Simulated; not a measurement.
**Bi2Se3 under a change: Se → Te**

Take Bi₂Se₃ in the Bi2Te3 type structure (space group R-3m, No. 166; a = 4.1443 Å, c = 28.4480 Å (hexagonal axes)) as the base.

Now apply this change: full substitution Se → Te; the structure is relaxed again.

Level of theory: PBE-D3(BJ), without spin-orbit coupling. k-mesh 9×9×9 (Γ-centred); smearing 0.05 eV (Fermi–Dirac).

```tsv
quantity	base	changed	shift
volume per atom	28.21 Å³	33.65 Å³	+5.44 Å³
density	7.71 g/cm³	7.90 g/cm³	+0.19 g/cm³
lattice parameter a	4.144 Å	4.387 Å	+0.243 Å
c/a ratio	6.864	6.903	+0.039
space group	R-3m (No. 166)	R-3m (No. 166)	–
shortest interatomic distance	2.863 Å	3.068 Å	+0.205 Å
band gap	0.16 eV	0.26 eV	+0.10 eV
gap character	direct at Γ	direct at Γ	–
width of the top valence band	1.43 eV	1.61 eV	+0.173 eV
electron mass	0.095 mₑ (at Γ)	0.13 mₑ along c, 0.074 mₑ across (at Γ)	–
valence-band top at Γ (three highest levels, from the VBM)	0.00, -1.25, -1.25 eV	0.00, -0.90, -0.90 eV	–
```

Final structure:

```xyz
5
Lattice="2.1935 1.2664 10.0949 -2.1935 1.2664 10.0949 0.0000 -2.5329 10.0949" Properties=species:S:1:pos:R:3 pbc="T T T"
Bi     0.0000     0.0000    12.1183
Bi     0.0000     0.0000    18.1663
Te     0.0000     0.0000     0.0000
Te     0.0000     0.0000     6.3398
Te     0.0000     0.0000    23.9448
```

Cost of the whole job for the changed cell (relaxation, final SCF and bands): very roughly 6 core-minutes.

Spin-orbit coupling, missing from these runs, inverts the band edges at Γ in both compounds (they are topological insulators), so the gaps, their rise from Se to Te, the gap character and the masses hold only for the scalar-relativistic bands, not for the real materials. Masses are band curvatures over ±0.01 Å⁻¹ around the edge. Whether these cells are dynamically stable was not tested. The zero or small gap of Bi2Te3 and Bi2Se3 can change with the level of theory.
